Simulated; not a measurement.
Take TiC in the rock salt structure (space group Fm-3m, No. 225; a = 4.333 Å; relaxed with 0.1 eV smearing) as the base. Axes: x, y, z lie along the cube axes.

Calculations: plane-wave PAW DFT at the PBE level (unnamed code 420 eV), spin-orbit coupling left out, earlier PAW set.

A first run, uniaxial strain ε_zz = −1.73 %, gives secant values C11 ≈ 560 GPa and C12 ≈ 120 GPa from its stress. A second run applies isotropic strain −1.24 %.

What does linear elasticity predict for the bulk modulus −ΔP/(ΔV/V₀) in the second run, and what does the run give?

Linear elasticity: (C11 + 2 C12)/3 = 270 GPa. The run gives 270 GPa; any difference comes from nonlinear terms at these strains and numerical noise.

No phonon test of stability was made. The final runs are not spin-polarised.
